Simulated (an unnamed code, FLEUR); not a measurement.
One structure in several programs: InSe (P6_3/mmc, 8 atoms in the cell)

Self-consistent single point.

```
InSe
1.0
    4.10236     0.00000     0.00000
   -2.05118     3.55274     0.00000
    0.00000     0.00000    17.68987
In Se
4 4
Direct
  0.33333   0.66667   0.33030
  0.66667   0.33333   0.66970
  0.66667   0.33333   0.83030
  0.33333   0.66667   0.16970
  0.33333   0.66667   0.59732
  0.66667   0.33333   0.40268
  0.66667   0.33333   0.09732
  0.33333   0.66667   0.90268
```

Shared settings, as the unnamed code writes them: kpoints.mp_grid.grid = 1 1 1; scf.occupations.method = fermi_dirac; scf.occupations.width = 0.01 eV. Potentials and cutoffs stand in the table.

| code | model | largest force (eV/Å) | cutoff |
|---|---|---|---|
| unnamed code | PBE, PAW files | 2.346 | default |
| FLEUR | PBE, all-electron FLAPW (FLEUR), scalar-relativistic valence | 2.390 | Kmax 4.2 1/bohr |

Size of the force on each atom (eV/Å): Sizes of forces hide their directions.

| code | In1 | In2 | In3 | In4 | Se5 | Se6 | Se7 | Se8 |
|---|---|---|---|---|---|---|---|---|
| unnamed code | 0.589 | 0.589 | 0.589 | 0.589 | 2.346 | 2.346 | 2.346 | 2.346 |
| FLEUR | 0.613 | 0.613 | 0.613 | 0.613 | 2.390 | 2.390 | 2.390 | 2.390 |

The spread over the programs that give each value: largest force within 0.044 eV/Å.

FLEUR treats all electrons, but the usual bases taken here (sphere radii, linearisation, local orbitals, empty states) were not tested for convergence, so the values are no reference for the others.

On the base mesh (5 5 1) the unnamed code gave a pressure of -0.34 GPa and a largest force of 0.132 eV/Å.

The large forces in the tables thus come mostly from the single k-point and don't describe InSe itself: the tables only compare the programs at equal settings.

The starting cell comes from a database of computed structures (which also holds hypothetical and non-ambient phases and stackings), without a prior relaxation at this level. Its lattice was rescaled by a random factor within 2.5 % of one.

Left out of this page: ABINIT (with a known weakness of the program); CP2K (on another mesh).

Keys are those of the unnamed code.
